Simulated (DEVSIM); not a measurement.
Device: Ru/Ta2O5/p-Ge capacitor, at 300 K.

| layer (left to right) | material | thickness (nm) | Na (cm⁻³) |
|---|---|---|---|
| 1 | Ta2O5 | 1.50 | - |
| 2 | Ge | 370 | 2.6e18 |

Metal gate on the left, work function 4.7 eV. Fixed charge at the semiconductor interface 2.8e10 cm⁻² (in units of +e); no interface traps.

Constants are typed, rounded textbook-type inputs, not results; the design itself was drawn at random and stands for no fabricated device. Values at 300 K.

```
parameter      Ta2O5       Ge
-------------  -----  -------
gap (eV)         4.4    0.664
affinity (eV)    3.3        4
permittivity      24       16
Nc (cm⁻³)          -  1.04e19
Nv (cm⁻³)          -     6e18
```

DEVSIM, 1D Poisson equation in equilibrium, Boltzmann statistics, complete ionisation; no quantum confinement or tunnelling. Metal contacts follow the ideal Schottky-Mott rule: no Fermi-level pinning, no interface dipoles.

Question: Tabulate band edges, carrier densities and field at 0.45 V on the gate.

Answer: Energies count from the Fermi level of the right contact; mesh points crowd at the junctions.

| x (μm) | Ec (eV) | Ev (eV) | n (cm⁻³) | p (cm⁻³) | field (V/cm) |
|---|---|---|---|---|---|
| 0.000 | 0.950 | -3.450 | < 1e2 | < 1e2 | 290000 |
| 0.0005204 | 0.965 | -3.435 | < 1e2 | < 1e2 | 290000 |
| 0.0009082 | 0.976 | -3.424 | < 1e2 | < 1e2 | 290000 |
| 0.001441 | 0.992 | -3.408 | < 1e2 | < 1e2 | 290000 |
| 0.002473 | 0.334 | -0.330 | 2.5e13 | 1.7e13 | 410000 |
| 0.003881 | 0.389 | -0.275 | 3.0e12 | 1.4e14 | 370000 |
| 0.006214 | 0.466 | -0.198 | 1.5e11 | 2.9e15 | 300000 |
| 0.01226 | 0.593 | -0.071 | 1.1e9 | 3.9e17 | 130000 |
| 0.02011 | 0.638 | -0.026 | 2.0e8 | 2.2e18 | 15000 |
| 0.03311 | 0.642 | -0.022 | 1.7e8 | 2.6e18 | 210 |
| 0.05466 | 0.642 | -0.022 | 1.7e8 | 2.6e18 | ≈ 0 |
| 0.1105 | 0.642 | -0.022 | 1.7e8 | 2.6e18 | ≈ 0 |
| 0.1830 | 0.642 | -0.022 | 1.7e8 | 2.6e18 | ≈ 0 |
| 0.2565 | 0.642 | -0.022 | 1.7e8 | 2.6e18 | ≈ 0 |
| 0.3134 | 0.642 | -0.022 | 1.7e8 | 2.6e18 | ≈ 0 |
| 0.3381 | 0.642 | -0.022 | 1.7e8 | 2.6e18 | ≈ 0 |
| 0.3518 | 0.642 | -0.022 | 1.7e8 | 2.6e18 | ≈ 0 |
| 0.3601 | 0.642 | -0.022 | 1.7e8 | 2.6e18 | ≈ 0 |
| 0.3663 | 0.642 | -0.022 | 1.7e8 | 2.6e18 | ≈ 0 |
| 0.3688 | 0.642 | -0.022 | 1.7e8 | 2.6e18 | ≈ 0 |
| 0.3704 | 0.642 | -0.022 | 1.7e8 | 2.6e18 | ≈ 0 |
| 0.3715 | 0.642 | -0.022 | 1.7e8 | 2.6e18 | ≈ 0 |
